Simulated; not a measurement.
The reference is AlN in the zinc blende structure (space group F-43m, No. 216).

```
AlN
1.0
    0.00000     2.18887     2.18887
    2.18887     0.00000     2.18887
    2.18887     2.18887     0.00000
Al N
1 1
Cartesian
  0.00000   0.00000   0.00000
  1.09443   1.09443   1.09443
```

Cartesian axes are those of the cell as printed.

Computed with an electronic-structure code, PBEsol, PAW, cutoff 420 eV, no spin-orbit coupling.

One thing is altered: uniaxial strain ε_zz = +1.00 %, all other strain components held at zero; the atoms relax in the strained cell.

Task: Predict the stress tensor and what it implies for the stiffness.

Result: Stress of the strained cell less that of the base (GPa, compression positive):
```
  -1.52    0.00    0.00
   0.00   -1.52    0.00
   0.00    0.00   -2.85
```

Then −Δσ_ii/ε with ε = 0.0100 gives relaxed-ion elastic constants: C33 ≈ 285 GPa, C13 ≈ 152 GPa and C23 ≈ 152 GPa.

No phonon test of stability was made. This is not the structure that AlN has at room temperature and ambient pressure.
